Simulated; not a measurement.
A structure of CaF2-ML on SnS2 (SnS2 octahedral (1T); with S of the lower layer towards F of the upper; CaF2-ML a predicted or substrate-bound sheet, here free; layers strained to one cell) off equilibrium:

```
CELL_PARAMETERS angstrom
      3.66429     0.00000     0.00000
     -1.83214     3.17337     0.00000
      0.00000     0.00000    25.96000
ATOMIC_POSITIONS crystal
  S  0.66667 0.33333 0.34669
  Sn 0.00000 0.00000 0.40370
  S  0.33333 0.66667 0.46071
  F  0.66667 0.33333 0.58012
  Ca 0.33333 0.66667 0.61672
  F  0.00000 0.00000 0.65331
```

Calculation: PBE (plane waves to 420 eV, PAW). Spin–orbit coupling is left out. Its k-point mesh 9×9×1, Fermi–Dirac width 0.01 eV. A dipole correction is on.

Problem. What forces act on the atoms (eV/Å, in the order given)?

Solution. 
```
atom     Fx     Fy      Fz
----  -----  -----  ------
S1    0.000  0.000  -0.117
Sn2   0.000  0.000   0.021
S3    0.000  0.000   0.087
F4    0.000  0.000   0.131
Ca5   0.000  0.000  -0.008
F6    0.000  0.000  -0.114
```
